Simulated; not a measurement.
Start of a relaxation of PtS2 on PtS2 (PtS2 octahedral (1T); facing atoms over hollows or bridges):

```xyz
6
Lattice="3.5413 0.0000 0.0000 -1.7707 3.0669 0.0000 0.0000 0.0000 26.0200" Properties=species:S:1:pos:R:3 pbc="T T T"
S      1.7707     1.0223     9.0000
Pt     0.0000     0.0000    10.2300
S      0.0000     2.0446    11.4600
S      1.7707     1.0223    14.5600
Pt     0.0000     0.0000    15.7900
S      0.0000     2.0446    17.0200
```

Calculation: PBE+D3(BJ) (plane waves to 420 eV, PAW). Spin–orbit coupling is left out. Its k-point mesh 9×9×1, Fermi–Dirac width 0.01 eV. A dipole correction is on.

Held fixed: the whole cell; free forces relaxed under 0.012 eV/Å.

Question: What does it relax into, and how much energy is released?

Answer: The energy falls by 0.077 eV, and the end has space group P-3m1, which the start had and the run cannot lower; the largest move of an atom within the cell is 0.381 Å (Pt5).

```xyz
6
Lattice="3.5413 0.0000 0.0000 -1.7707 3.0669 0.0000 0.0000 0.0000 26.0200" Properties=species:S:1:pos:R:3 pbc="T T T"
S      1.7707     1.0223     9.3587
Pt     0.0000     0.0000    10.6108
S      0.0000     2.0446    11.8311
S      1.7707     1.0223    14.1889
Pt     0.0000     0.0000    15.4092
S      0.0000     2.0446    16.6613
```
